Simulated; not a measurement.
A constructed model of the (000-1) surface of wurtzite CdSe, Se-terminated, 2x2 Se adatom at H3 (bottom of the slab: 2 H on 4 bottom sites)

The numbers are results of PBE (plane waves to 420 eV, PAW), not measurements.

Set-up: 35 atoms, 14.3 Å thick at the start with caps and adatoms; mesh 3x3x1; 0.025 eV smearing; dipole correction on; 8 atoms held, the rest relaxed; symmetry of the start imposed; no spin, no spin-orbit, no U. In PBE it is, or lies within 0.01 eV a 1x1 cell of, the lowest of the 2 structures of its composition computed so far; subsurface sites and larger cells were not tried.

```json
{
  "gap_of_the_slab_on_its_k_mesh": "0.31 eV",
  "highest_filled_level_below_the_top_vacuum_level": "5.33 eV",
  "energy_released_by_relaxation": "1.59 eV",
  "cost": "about 40 core-minutes (a rough figure)"
}
```
